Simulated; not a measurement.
**Defect calculation: Cr on the C site (Cr_C) in diamond**

Calculation: PBE, PAW (plane waves to 420 eV). The supercell holds 64 host sites (2×2×2 repeats of the unit cell), with a 2×2×2 shifted k-point sampling for the final energies. Site at the start: the C site. Energies of charged states are corrected for periodic images (point charge plus alignment at distant sites). Dielectric constants: PBE linear response of the host. Host gap at this level: 4.13 eV. A cell of this size leaves errors of a few tenths of an eV. Levels are measured in PBE's own, too narrow, gap. Spin–orbit coupling is left out, and no Hubbard U is applied to the open shells. Each state is the lowest found from its start.

Formation energies E_f are given with the Fermi level at the valence-band maximum. Chemical conditions: impurity bounded by its compound with the host (Δμ(C) = 0.14 eV, Δμ(Cr) = -0.14 eV, bounded by Cr23C6 (Fm-3m); only phases computed here count, gases as isolated molecules at 0 K; Cr3C2, the carbide that coexists with carbon in practice, doesn't set the bound here). Reference phases: C: graphite, Cr: bcc Cr, antiferromagnetic.

```
charge         moment (μB)  point group  largest move off a lattice site (Å)  image correction with alignment (eV)  E_f, impurity bounded by its compound with the host (eV)  above the lowest spin state (eV)
------  ------------------  -----------  -----------------------------------  ------------------------------------  --------------------------------------------------------  --------------------------------
+1†                    1.0            –                                 0.23                                  0.82                                                         –                              0.00
0                      2.0           Td                                 0.24                                  0.00                                                      8.02                              0.00
0†      not spin-polarised            –                                 0.23                                  0.00                                                      9.07                              1.05
−1                     1.0           Td                                 0.23                                 -0.01                                                     11.37                              0.00
−1                     1.0           Td                                 0.23                                 -0.01                                                     11.37                              0.00
−2†     not spin-polarised            –                                 0.22                                  0.79                                                         –                              0.00
−2†                    0.0            –                                 0.22                                  0.79                                                         –                              0.00
```

† Not settled in this cell, so no level is given: charge +1: a level filled in part, carriers not clearly localised, level within 0.1 eV of a band edge or past it; charge −2: a large or scattered potential alignment, level within 0.1 eV of a band edge or past it. The neutral state without spin polarisation spreads two electrons over a degenerate level, so its 1.05 eV is no singlet–triplet gap.

Point groups are those of the whole cell at tolerances of 0.03 and 0.1 Å ("near" where only the looser one holds); none is given for unsettled states.

Starting moments that weren't kept: charge −1 began with 3 μB and ended with 1.0; charge −2 began with 4 μB and ended with 0.0.

Transition levels above the valence-band maximum: ε(0/−1) = 3.35 eV. With a charge missing or unsettled, these needn't be thermodynamic levels.

All states together cost around 21 core-minutes (rough).
